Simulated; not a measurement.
The starting structures come from a database of crystals and need not be the phases stable at ambient conditions.

**Evanescent states of Sr2HN (R-3m, not sure to be the ambient phase, 4 atoms a cell, 19.2 Å³ an atom) along the normal of (100)**

These are PBEsol (plane waves, PAW) values and carry that method's errors.

The gap is the functional's own. No spin-orbit coupling. Mid-gap values are interpolated on the energy grid.

Energies count from the valence-band top; κ is the least over a 8×2 mesh across the current.

```tsv
E (eV)	κ (1/Å)	where
0.05	0.143	off Γ
0.15	0.200	off Γ
0.25	0.221	off Γ
0.35	0.235	off Γ
0.45	(withheld)	off Γ
0.55	(withheld)	off Γ
0.65	(withheld)	off Γ
0.75	(withheld)	off Γ
0.85	(withheld)	off Γ
0.95	(withheld)	off Γ
1.05	(withheld)	off Γ
1.15	(withheld)	off Γ
1.25	(withheld)	off Γ
1.35	0.186	off Γ
1.45	0.163	off Γ
1.55	0.131	off Γ
1.65	0.084	off Γ
```

### Question
Some entries are withheld; supply them.

### Answer

- 0.45, κ (1/Å): 0.244
- 0.55, κ (1/Å): 0.249
- 0.65, κ (1/Å): 0.251
- 0.75, κ (1/Å): 0.250
- 0.85, κ (1/Å): 0.246
- 0.95, κ (1/Å): 0.240
- 1.05, κ (1/Å): 0.231
- 1.15, κ (1/Å): 0.220
- 1.25, κ (1/Å): 0.205
